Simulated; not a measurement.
Starting structure for a constructed model of the (0001) surface of wurtzite GaN, Ga-terminated, Ga trimer, 2x2 (bottom of the slab: 3 H on 4 bottom sites).

```xyz
46
Lattice="6.4370 0.0000 0.0000 -3.2185 5.5746 0.0000 0.0000 0.0000 31.0000" Properties=species:S:1:pos:R:3 pbc="T T T"
N      1.6092     0.9291     9.2904
N      4.8277     0.9291     9.2904
N      0.0000     3.7164     9.2904
N      3.2185     3.7164     9.2904
Ga     0.0000     1.8582     9.9367
Ga     3.2185     1.8582     9.9367
Ga    -1.6092     4.6455     9.9367
Ga     1.6092     4.6455     9.9367
N      0.0000     1.8582    11.9119
N      3.2185     1.8582    11.9119
N     -1.6092     4.6455    11.9119
N      1.6092     4.6455    11.9119
Ga     1.6092     0.9291    12.5582
Ga     4.8277     0.9291    12.5582
Ga     0.0000     3.7164    12.5582
Ga     3.2185     3.7164    12.5582
N      1.6092     0.9291    14.5335
N      4.8277     0.9291    14.5335
N      0.0000     3.7164    14.5335
N      3.2185     3.7164    14.5335
Ga     0.0000     1.8582    15.1797
Ga     3.2185     1.8582    15.1797
Ga    -1.6092     4.6455    15.1797
Ga     1.6092     4.6455    15.1797
N      0.0000     1.8582    17.1550
N      3.2185     1.8582    17.1550
N     -1.6092     4.6455    17.1550
N      1.6092     4.6455    17.1550
Ga     1.6092     0.9291    17.8013
Ga     4.8277     0.9291    17.8013
Ga     0.0000     3.7164    17.8013
Ga     3.2185     3.7164    17.8013
N      1.6092     0.9291    19.7765
N      4.8277     0.9291    19.7765
N      0.0000     3.7164    19.7765
N      3.2185     3.7164    19.7765
Ga     0.0000     1.8582    20.4228
Ga     3.2185     1.8582    20.4228
Ga    -1.6092     4.6455    20.4228
Ga     1.6092     4.6455    20.4228
H      1.6092     0.9291     8.2104
H      4.8277     0.9291     8.2104
H      0.0000     3.7164     8.2104
Ga     0.3892     1.6335    22.7896
Ga    -1.6092     5.0949    22.7896
Ga     2.8292     1.6335    22.7896
```

All values below come from PBE (plane waves to 420 eV, PAW).

Slab: 46 atoms, 14.6 Å thick at the start with caps and adatoms; k 4x4x1, smearing 0.025 eV, dipole-corrected; 8 atoms held, the rest relaxed; start symmetry kept, larger cells not searched; no spin (no spin-polarised run to compare, though such a face may carry moments), no spin-orbit, no U. Held atoms (counted from 1): 9, 10, 11, 12, 13, 14, 15, 16.

Question: Which atoms move most when this structure relaxes, how far, and what energy is gained?

Answer: the energy falls by 2.24 eV. It is one candidate, not shown to be the stable structure of the face. Moves over a fifth of the largest (Å, atoms counted from 1):

```json
[
 {"atom": "Ga45", "Δx": "-0.80", "Δy": "-0.45", "Δz": "0.19"},
 {"atom": "Ga46", "Δx": "-0.01", "Δy": "0.92", "Δz": "0.19"},
 {"atom": "Ga44", "Δx": "0.22", "Δy": "-0.12", "Δz": "0.19"}
]
```

Path of the relaxation:

```tsv
step	E − E_final (eV)
1	2.244
3	1.044
5	0.891
7	0.588
8	0.426
10	0.067
13	0.001
15	0.000
```
